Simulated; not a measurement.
(ZnS)14/(CdS)6 wurtzite (0001) superlattice on ZnS (ZnS held in this type, which need not be the stable form), space group P3m1.

The geometry comes from a PBE relaxation.

```
CELL_PARAMETERS angstrom
      3.84492     0.00000     0.00000
     -1.92246     3.32980     0.00000
      0.00000     0.00000    66.11297
ATOMIC_POSITIONS crystal
  Zn 0.33333 0.66667 0.00087
  S  0.33333 0.66667 0.03644
  Zn 0.66667 0.33333 0.04856
  S  0.66667 0.33333 0.08413
  Zn 0.33333 0.66667 0.09626
  S  0.33333 0.66667 0.13183
  Zn 0.66667 0.33333 0.14396
  S  0.66667 0.33333 0.17953
  Zn 0.33333 0.66667 0.19167
  S  0.33333 0.66667 0.22724
  Zn 0.66667 0.33333 0.23937
  S  0.66667 0.33333 0.27495
  Zn 0.33333 0.66667 0.28708
  S  0.33333 0.66667 0.32266
  Zn 0.66667 0.33333 0.33479
  S  0.66667 0.33333 0.37037
  Zn 0.33333 0.66667 0.38250
  S  0.33333 0.66667 0.41808
  Zn 0.66667 0.33333 0.43021
  S  0.66667 0.33333 0.46578
  Zn 0.33333 0.66667 0.47791
  S  0.33333 0.66667 0.51348
  Zn 0.66667 0.33333 0.52561
  S  0.66667 0.33333 0.56118
  Zn 0.33333 0.66667 0.57332
  S  0.33333 0.66667 0.60888
  Zn 0.66667 0.33333 0.62092
  S  0.66667 0.33333 0.65629
  Cd 0.33333 0.66667 0.67339
  S  0.33333 0.66667 0.71156
  Cd 0.66667 0.33333 0.72876
  S  0.66667 0.33333 0.76694
  Cd 0.33333 0.66667 0.78414
  S  0.33333 0.66667 0.82232
  Cd 0.66667 0.33333 0.83952
  S  0.66667 0.33333 0.87770
  Cd 0.33333 0.66667 0.89489
  S  0.33333 0.66667 0.93308
  Cd 0.66667 0.33333 0.95030
  S  0.66667 0.33333 0.98870
```

The numbers are results of HSE06 (plane waves to 420 eV, PAW), not measurements. No spin–orbit coupling. Its k-point mesh 6×6×1, Fermi–Dirac width 0.01 eV. HSE06 ran on meshes of its own (6×6×1); its edges and gaps are taken over the mesh and over extra points off it, mostly where PBE has its edges.

Task: List the levels next to the gap at (0.000, 0.000, 0.500) of this cell's own (folded) zone, from the top of the valence band (the table ends after a fixed count of bands, which can cut a degenerate set).

Result: 
```json
[
 {"band": "v4", "E − E_v (eV)": "-0.357"},
 {"band": "v3", "E − E_v (eV)": "-0.357"},
 {"band": "v2", "E − E_v (eV)": "0.000"},
 {"band": "v1", "E − E_v (eV)": "0.000"},
 {"band": "c1", "E − E_v (eV)": "1.146"},
 {"band": "c2", "E − E_v (eV)": "1.870"},
 {"band": "c3", "E − E_v (eV)": "2.227"},
 {"band": "c4", "E − E_v (eV)": "2.503"}
]
```
